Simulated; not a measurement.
## A computed series for BiOF: pressure series

The reference is BiOF (space group P4/nmm, No. 129; a = 3.737 Å, c = 6.163 Å).

Cell and atoms are relaxed at each pressure.

Method: PBEsol (PAW, scalar-relativistic without spin-orbit coupling).

Computed cases, in order: pressure −2 GPa; pressure −1 GPa; 0 GPa (base); pressure 0.7 GPa; pressure 1.5 GPa; pressure 3 GPa; pressure 5 GPa; pressure 10 GPa.

Task: Between which two neighbouring cases does the gap turn between direct and indirect?

Result: Between pressure 5 GPa (3.31 eV, direct at Z) and pressure 10 GPa (3.43 eV, indirect, Z–R (36 % along) → Z). The whole series: pressure −2 GPa: 3.11 eV, direct at Z; pressure −1 GPa: 3.14 eV, direct at Z; 0 GPa (base): 3.17 eV, direct at Z; pressure 0.7 GPa: 3.19 eV, direct at Z; pressure 1.5 GPa: 3.21 eV, direct at Z; pressure 3 GPa: 3.26 eV, direct at Z; pressure 5 GPa: 3.31 eV, direct at Z; pressure 10 GPa: 3.43 eV, indirect, Z–R (36 % along) → Z.

With Bi present, leaving out spin-orbit coupling can change the band edges. Load acts through the strain it causes; cell and atoms are relaxed under it. Whether these cells are dynamically stable was not tested. No other phases were tried under pressure.
